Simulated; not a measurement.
The starting structures come from a database of crystals and need not be the phases stable at ambient conditions.

By PBEsol, the system below comes out a metal.

Consider the following.

```xyz
4
Lattice="2.7751 0.0000 0.0000 0.0000 4.5705 0.0000 0.0000 0.0000 4.8758" Properties=species:S:1:pos:R:3 pbc="T T T"
Ti     0.0000     1.1426     3.4251
Ti     0.0000     3.4278     1.4506
Pd     1.3875     1.1426     0.9098
Pd     1.3875     3.4278     3.9660
```

Space group of this cell: Pmma. The cell is taken as given; by PBEsol its mean pressure is -3.9 GPa.

All values below come from PBEsol (plane waves, PAW).

The current runs along the normal of the first two printed vectors; no spin-orbit coupling. Scaled by the factor s: the length along the current (ions clamped). Meshes 20×14×12 and 34×20 across the current in all rows. Each conductance is averaged over 0.1 eV about the Fermi level.

| s | mean pressure (GPa) | ballistic conductance per area (both spins) (× 10¹⁵ S/m²) |
|---|---|---|
| 0.97 | 1.3 | 0.89 |
| 1.00 | -3.9 | 0.80 |
| 1.03 | -8.1 | ? |

Task: Take the slope of the ballistic conductance per area (both spins) against ln s from the two given rows, extrapolate to s = 1.03, and say what the run there gives.

Result: Slope = (0.89 − 0.80) / ln 0.97 = -2.95 × 10¹⁵ S/m². The line gives 0.80 + (-2.95) × ln 1.03 = 0.71 × 10¹⁵ S/m². The run gives 0.74 × 10¹⁵ S/m², 0.03 × 10¹⁵ S/m² over the line, 31 % of the predicted step.
